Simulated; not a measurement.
```
CELL_PARAMETERS angstrom
      3.86787     0.00000     0.00000
     -1.93394     3.34968     0.00000
      0.00000     0.00000    59.10915
ATOMIC_POSITIONS crystal
  Si 0.00000 0.00000 0.99817
  Si 0.00000 0.00000 0.03818
  Si 0.33333 0.66667 0.05150
  Si 0.33333 0.66667 0.09158
  Si 0.66667 0.33333 0.10491
  Si 0.66667 0.33333 0.14496
  Si 0.00000 0.00000 0.15829
  Si 0.00000 0.00000 0.19835
  Si 0.33333 0.66667 0.21168
  Si 0.33333 0.66667 0.25173
  Si 0.66667 0.33333 0.26506
  Si 0.66667 0.33333 0.30512
  Si 0.00000 0.00000 0.31845
  Si 0.00000 0.00000 0.35852
  Si 0.33333 0.66667 0.37184
  Si 0.33333 0.66667 0.41185
  Ge 0.66667 0.33333 0.42606
  Ge 0.66667 0.33333 0.46802
  Ge 0.00000 0.00000 0.48339
  Ge 0.00000 0.00000 0.52528
  Ge 0.33333 0.66667 0.54069
  Ge 0.33333 0.66667 0.58261
  Ge 0.66667 0.33333 0.59804
  Ge 0.66667 0.33333 0.63994
  Ge 0.00000 0.00000 0.65538
  Ge 0.00000 0.00000 0.69729
  Ge 0.33333 0.66667 0.71273
  Ge 0.33333 0.66667 0.75464
  Ge 0.66667 0.33333 0.77008
  Ge 0.66667 0.33333 0.81198
  Ge 0.00000 0.00000 0.82742
  Ge 0.00000 0.00000 0.86933
  Ge 0.33333 0.66667 0.88475
  Ge 0.33333 0.66667 0.92663
  Ge 0.66667 0.33333 0.94200
  Ge 0.66667 0.33333 0.98396
```

Method: PBE (plane waves to 420 eV, PAW). Spin–orbit coupling is left out; PBE gaps are too small against experiment. Its k-point mesh 9×9×1, Fermi–Dirac width 0.01 eV.

Problem. This cell holds two materials in layers. Name them, and give its gap.

Solution. A (111) superlattice of 8 double layers of Si and 10 of Ge (both in the diamond type), in-plane lattice that of Si; the cell holds Si16Ge20.
The strain of bulk Ge held on this lattice, in plane and along the normal is -5.05 %, then +1.95 % and the superlattice has no gap in PBE: its bands overlap by about 0.03 eV on the mesh, a closing that PBE's small gaps can cause.
